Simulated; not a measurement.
## A computed series for Co: response to strain

Start from Co in the hcp (Mg type) structure (space group P6_3/mmc, No. 194; ferromagnetic; relaxed with 0.1 eV smearing).

```xyz
2
Lattice="2.4936 0.0000 0.0000 -1.2468 2.1595 0.0000 0.0000 0.0000 4.0367" Properties=species:S:1:pos:R:3 pbc="T T T"
Co     0.0000     1.4397     3.0275
Co     1.2468     0.7198     1.0092
```

Cartesian axes are those of the cell as printed.

Strains are applied to the cell and any free atomic positions relax; under biaxial strain the out-of-plane vector relaxes too; under stress the whole cell relaxes.

All numbers come from PBE (PAW, spin-orbit coupling left out), earlier PAW set.

Notes on the quantities. energy relative to the base: free energy F; pressure: mean of the normal stresses, compression positive.

| variant | space group | volume per atom | energy relative to the base | pressure | largest site moment |
|---|---|---|---|---|---|
| base | P6_3/mmc (No. 194) | 10.87 Å³ | 0 meV/atom | 0.0 GPa | 1.69 μB |
| biaxial strain −3.64 %, plane normal [001], relaxed out of plane | P6_3/mmc (No. 194) | 10.31 Å³ | – | 13.9 GPa | 1.65 μB |
| biaxial strain +3.21 %, plane normal [001], relaxed out of plane | P6_3/mmc (No. 194) | 11.37 Å³ | – | -8.1 GPa | 1.71 μB |
| isotropic strain −0.94 % | P6_3/mmc (No. 194) | 10.56 Å³ | +5.9 meV/atom | 6.4 GPa | 1.66 μB |
| uniaxial strain ε_xx = −2.31 % | Cmcm (No. 63) | 10.62 Å³ | +7.0 meV/atom | 5.4 GPa | 1.67 μB |
| uniaxial strain ε_xx = −1.33 % | Cmcm (No. 63) | 10.72 Å³ | +2.2 meV/atom | 3.0 GPa | 1.67 μB |
| uniaxial strain ε_xx = +0.62 % | Cmcm (No. 63) | 10.94 Å³ | +0.5 meV/atom | -1.3 GPa | 1.69 μB |
| uniaxial strain ε_yy = −5.57 % | Cmcm (No. 63) | 10.26 Å³ | +43 meV/atom | 14.7 GPa | 1.64 μB |
| uniaxial strain ε_zz = −0.95 % | P6_3/mmc (No. 194) | 10.77 Å³ | [?] | [?] | 1.67 μB |
| uniaxial stress, 0.5 GPa compression along x | Cmcm (No. 63) | 10.86 Å³ | 0.0 meV/atom | – | 1.68 μB |

Task: Complete the table.

Result: 
- uniaxial strain ε_zz = −0.95 %, energy relative to the base: +1.3 meV/atom
- uniaxial strain ε_zz = −0.95 %, pressure: 2.1 GPa

The magnetic state is the one reached from the starting moments; the real material's order can differ, and small cells can't hold many antiferromagnetic ones. Stability under load was not tested beyond the relaxation.
